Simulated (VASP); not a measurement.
# Hf: energy against the displacement of an atom

Hf (hcp, P6_3/mmc, 20.844 Å³/atom and stress up to 0.24 GPa in the relaxed cell, c along z) under a displacement u of the Hf atom at (1.561, -0.901, 3.703) Å, one of 2 in the cell, and of all its periodic images, along (0, 0, 1). LDA in VASP (plane waves, PAW), 480 eV, 18×18×10 Γ-centred mesh, Methfessel-Paxton smearing 0.10 eV; the cell and the other atoms are held. Against the start cell, which lies near the measured one, the relaxed cell differs by -6.3 % in volume and -2.2 % in c; the values below rest on it.

Here q stands for square of the displacement and y for E less E0.

| square of the displacement (Å²) | E less E0 (meV/cell) |
|---|---|
| 0.0000 | 0.0 |
| 0.0004 | 0.6 |
| 0.0016 | 2.9 |
| 0.0049 | 10.0 |
| 0.0324 | ? |

Fit y of the 4 rows that show it with a straight line. Means: q 0.0017250, y 3.38. About the means, the sum of products is 0.030592 and the sum of squares of q is 1.4827e-5; the slope is their ratio. Least squares gives y = -0.18 + 2063·q. Residuals (row less fit): 0.18, -0.05, -0.22, 0.07; standard error 0.21 (degrees of freedom: 2). By symmetry the energy is the same for u and −u. Twice the slope, 4.1 eV/Å², is an effective force constant of this zone-centre displacement over the fitted range; the rows at the smallest u rise less steeply, so the curvature at u = 0 is lower.

Question: Predict the withheld y at q = 0.0324 from the fit, and compare with the calculation.

Answer: y = -0.18 + 2063 × 0.0324 = 66.66 meV/cell. The calculation gives 86.1 meV/cell, 19.44 meV/cell above the prediction (22.6 % of the range of y in the table). The row lies outside the fitted rows, so this is an extrapolation. From the scatter of the fitted rows alone, a prediction at this place has a standard error of 1.69 meV/cell, so the miss is 11.5 times that.

A polynomial of degree 2 through the 6 other runs of the series gives 90.9 there, so most of the miss is curvature that the fit leaves out. In a metal these values are sensitive to mesh and smearing; energies are taken to zero smearing, stresses follow the free energy. Rows are the converged runs of the series near zero and its far end, less any whose ions stayed unrelaxed beside relaxed ones; series whose fitted rows scatter by over a few per cent of the range, as at a crossing or softening among them, aren't shown in this form. Most that stay on the fit to the last digits aren't either.
